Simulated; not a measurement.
The reference is BeSe in the zinc blende structure (space group F-43m, No. 216).

```
CELL_PARAMETERS angstrom
      0.00000     2.58101     2.58101
      2.58101     0.00000     2.58101
      2.58101     2.58101     0.00000
ATOMIC_POSITIONS crystal
  Se 0.25000 0.25000 0.25000
  Be 0.00000 0.00000 0.00000
```

Cartesian axes are those of the cell as printed.

The values are results of plane-wave PAW DFT at the r2SCAN level (unnamed code 500 eV), no spin-orbit coupling, not measurements.

One thing is altered: a pure shear with ε_xy = ε_yx = -0.0399, atoms relaxed at fixed cell.

Task: Predict the stress tensor and what it implies for the stiffness.

Result: Stress of the strained cell less that of the base (GPa, compression positive):
```
   0.55    5.69    0.00
   5.69    0.55    0.00
   0.00    0.00   -0.05
```

Then −Δσ/γ with γ = 2ε = -0.0798 gives secant stiffness values (nonlinear terms included at this strain): C66 ≈ 71 GPa.

As a check, the harmonic strain energy −½ V₀ Δσ:ε is 24 meV/atom; the computed energy rise is 24 meV/atom.

No phonon test of stability was made.
